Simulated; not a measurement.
Start of a relaxation of (Ge)7/(BeTe)7 zinc blende (110) superlattice on GaAs (the substrate's cell is 0.1 % off cubic on its mesh, so the two in-plane strains differ):

```yaml
crystal:
  lattice:
    - [4.06417, 0.00000, 0.00000]
    - [0.00000, 5.74176, 0.00000]
    - [0.00000, 0.00000, 28.11274]
  atoms:
    - { symbol: Ge, position: [0.00000, 0.00000, 0.00000] }
    - { symbol: Ge, position: [0.50000, 0.25000, 0.00000] }
    - { symbol: Ge, position: [0.50000, 0.50000, 0.07250] }
    - { symbol: Ge, position: [0.00000, 0.75000, 0.07250] }
    - { symbol: Ge, position: [0.00000, 0.00000, 0.14499] }
    - { symbol: Ge, position: [0.50000, 0.25000, 0.14499] }
    - { symbol: Ge, position: [0.50000, 0.50000, 0.21749] }
    - { symbol: Ge, position: [0.00000, 0.75000, 0.21749] }
    - { symbol: Ge, position: [0.00000, 0.00000, 0.28999] }
    - { symbol: Ge, position: [0.50000, 0.25000, 0.28999] }
    - { symbol: Ge, position: [0.50000, 0.50000, 0.36249] }
    - { symbol: Ge, position: [0.00000, 0.75000, 0.36249] }
    - { symbol: Ge, position: [0.00000, 0.00000, 0.43498] }
    - { symbol: Ge, position: [0.50000, 0.25000, 0.43498] }
    - { symbol: Be, position: [0.50000, 0.50000, 0.50641] }
    - { symbol: Te, position: [0.00000, 0.75000, 0.50641] }
    - { symbol: Be, position: [0.00000, 0.00000, 0.57677] }
    - { symbol: Te, position: [0.50000, 0.25000, 0.57677] }
    - { symbol: Be, position: [0.50000, 0.50000, 0.64713] }
    - { symbol: Te, position: [0.00000, 0.75000, 0.64713] }
    - { symbol: Be, position: [0.00000, 0.00000, 0.71749] }
    - { symbol: Te, position: [0.50000, 0.25000, 0.71749] }
    - { symbol: Be, position: [0.50000, 0.50000, 0.78785] }
    - { symbol: Te, position: [0.00000, 0.75000, 0.78785] }
    - { symbol: Be, position: [0.00000, 0.00000, 0.85821] }
    - { symbol: Te, position: [0.50000, 0.25000, 0.85821] }
    - { symbol: Be, position: [0.50000, 0.50000, 0.92857] }
    - { symbol: Te, position: [0.00000, 0.75000, 0.92857] }
```

These are PBE (plane waves to 420 eV, PAW) values and carry that method's errors. Spin–orbit coupling is left out. Its k-point mesh 8×6×1, Fermi–Dirac width 0.01 eV.

Held fixed: cell quantities a, b, angles; free forces relaxed under 0.02 eV/Å.

Task: What does it relax into, and how much energy is released?

Result: The energy falls by 0.881 eV, and the end has space group Pmm2, which the start had and the run cannot lower.

```yaml
crystal:
  lattice:
    - [4.06417, 0.00000, 0.00000]
    - [0.00000, 5.74176, 0.00000]
    - [0.00000, 0.00000, 28.24237]
  atoms:
    - { symbol: Ge, position: [0.00000, 0.02171, 0.00635] }
    - { symbol: Ge, position: [0.50000, 0.26878, 0.99603] }
    - { symbol: Ge, position: [0.50000, 0.49227, 0.07208] }
    - { symbol: Ge, position: [0.00000, 0.74350, 0.07393] }
    - { symbol: Ge, position: [0.00000, 0.99765, 0.14549] }
    - { symbol: Ge, position: [0.50000, 0.24823, 0.14503] }
    - { symbol: Ge, position: [0.50000, 0.49631, 0.21749] }
    - { symbol: Ge, position: [0.00000, 0.74676, 0.21749] }
    - { symbol: Ge, position: [0.00000, 0.99765, 0.28949] }
    - { symbol: Ge, position: [0.50000, 0.24823, 0.28995] }
    - { symbol: Ge, position: [0.50000, 0.49227, 0.36290] }
    - { symbol: Ge, position: [0.00000, 0.74350, 0.36105] }
    - { symbol: Ge, position: [0.00000, 0.02171, 0.42864] }
    - { symbol: Ge, position: [0.50000, 0.26878, 0.43895] }
    - { symbol: Be, position: [0.50000, 0.49498, 0.50474] }
    - { symbol: Te, position: [0.00000, 0.74242, 0.50732] }
    - { symbol: Be, position: [0.00000, 0.00185, 0.57681] }
    - { symbol: Te, position: [0.50000, 0.24806, 0.57638] }
    - { symbol: Be, position: [0.50000, 0.49897, 0.64699] }
    - { symbol: Te, position: [0.00000, 0.74698, 0.64702] }
    - { symbol: Be, position: [0.00000, 0.99925, 0.71749] }
    - { symbol: Te, position: [0.50000, 0.24690, 0.71749] }
    - { symbol: Be, position: [0.50000, 0.49897, 0.78800] }
    - { symbol: Te, position: [0.00000, 0.74698, 0.78797] }
    - { symbol: Be, position: [0.00000, 0.00185, 0.85817] }
    - { symbol: Te, position: [0.50000, 0.24806, 0.85860] }
    - { symbol: Be, position: [0.50000, 0.49498, 0.93025] }
    - { symbol: Te, position: [0.00000, 0.74242, 0.92767] }
```
